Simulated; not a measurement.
The reference is Pt in the fcc (Cu type) structure (space group Fm-3m, No. 225; a = 3.942 Å; relaxed with 0.1 eV smearing). Axes: x, y, z lie along the cube axes.

Calculations: r2SCAN, spin-orbit coupling left out.

Before the change:

- Pressure: 0.0 GPa
- Shortest interatomic distance: 2.787 Å

Modification: compressive biaxial strain of 3.00 % in the plane normal to [001], as in epitaxy on a mismatched substrate; the out-of-plane cell vector and the atoms relax.

Question: How does this affect the energy relative to the base?

Answer: The energy grows by 24 meV/atom.

Question: What happens to the out-of-plane strain?

Answer: The out-of-plane strain is +4.29 %.

Question: Estimate the effect on the pressure.

Answer: The pressure (mean of the normal stresses, compression positive) goes from zero to 6.1 GPa.

No phonon test of stability was made. All final runs are without spin polarisation.
